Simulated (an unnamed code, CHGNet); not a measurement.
**Hg (R-3m, No. 166, 1 atoms in the cell): properties by level of theory**

```csv
level (code),lattice constant a (Å),c axis length (Å)
CHGNet-r²SCAN,4.099,5.668
PBE (unnamed code),___,___
PBEsol+SOC (unnamed code),3.547,___
PBE-D3(BJ) (unnamed code),3.626,___
r²SCAN (unnamed code),3.945,6.000
```

**Question.** What belongs in the gaps?

**Answer.** 
- PBE (unnamed code), lattice constant a (Å): 4.183
- PBE (unnamed code), c axis length (Å): 5.863
- PBEsol+SOC (unnamed code), c axis length (Å): 6.397
- PBE-D3(BJ) (unnamed code), c axis length (Å): 6.629

Caveats: the relaxation could not lower the start's symmetry, so the cell can be a saddle point above a distorted one (CHGNet-r²SCAN, PBE, PBEsol+SOC, PBE-D3(BJ), r²SCAN). The unnamed code's density-functional and Hartree–Fock values are scalar-relativistic unless marked +SOC, with PAW data made under PBE.

Computed values are for the static lattice.
